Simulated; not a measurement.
```yaml
crystal:
  lattice:
    - [4.00514, 0.00000, 0.00000]
    - [0.00000, 4.00514, 0.00000]
    - [0.00000, 0.00000, 35.10471]
  atoms:
    - { symbol: Be, position: [0.00000, 0.00000, 0.04699] }
    - { symbol: Te, position: [0.50000, 0.00000, 0.08743] }
    - { symbol: Be, position: [0.50000, 0.50000, 0.12778] }
    - { symbol: Te, position: [0.00000, 0.50000, 0.16807] }
    - { symbol: Be, position: [0.00000, 0.00000, 0.20835] }
    - { symbol: Te, position: [0.50000, 0.00000, 0.24863] }
    - { symbol: Be, position: [0.50000, 0.50000, 0.28891] }
    - { symbol: Te, position: [0.00000, 0.50000, 0.32919] }
    - { symbol: Be, position: [0.00000, 0.00000, 0.36949] }
    - { symbol: Te, position: [0.50000, 0.00000, 0.40983] }
    - { symbol: Be, position: [0.50000, 0.50000, 0.45028] }
    - { symbol: Te, position: [0.00000, 0.50000, 0.49001] }
    - { symbol: Mg, position: [0.00000, 0.00000, 0.54371] }
    - { symbol: S, position: [0.50000, 0.00000, 0.58498] }
    - { symbol: Mg, position: [0.50000, 0.50000, 0.62596] }
    - { symbol: S, position: [0.00000, 0.50000, 0.66684] }
    - { symbol: Mg, position: [0.00000, 0.00000, 0.70773] }
    - { symbol: S, position: [0.50000, 0.00000, 0.74863] }
    - { symbol: Mg, position: [0.50000, 0.50000, 0.78953] }
    - { symbol: S, position: [0.00000, 0.50000, 0.83042] }
    - { symbol: Mg, position: [0.00000, 0.00000, 0.87131] }
    - { symbol: S, position: [0.50000, 0.00000, 0.91228] }
    - { symbol: Mg, position: [0.50000, 0.50000, 0.95355] }
    - { symbol: Te, position: [0.00000, 0.50000, 0.00725] }
```

Levels used, each named beside its values: PBE (plane waves to 420 eV, PAW); HSE06 (plane waves to 420 eV, PAW). Geometries and values that name no level are of the first. Scalar-relativistic, without spin–orbit coupling; with elements this heavy it can move edges by tenths of an eV. Its k-point mesh 6×6×1, Fermi–Dirac width 0.01 eV. HSE06 ran on meshes of its own (5×5×4); its edges and gaps are taken over the mesh and over extra points off it, mostly where PBE has its edges.

Question: This cell holds two materials in layers. Name them, and give its gap and band alignment.

Answer: A (001) superlattice of 6 double layers of BeTe and 6 of MgS (both in the zinc blende type), in-plane lattice that of BeTe; the last plane of MgS is replaced by that of BeTe, so both interfaces are alike; the cell holds Be6Te7Mg6S5 (MgS held in this type, which need not be the stable form). Offsets are the edge of MgS less that of BeTe.
The strain of bulk MgS held on this lattice, in plane and along the normal is -0.60 %, then +0.78 %, the PBE gap of the superlattice over the mesh and listed points off it is 1.45 eV and the valence offset, MgS less BeTe (PBE) is -2.14 eV. The valence offset, MgS less BeTe (HSE06 edges on the PBE line-up) is -2.42 eV.
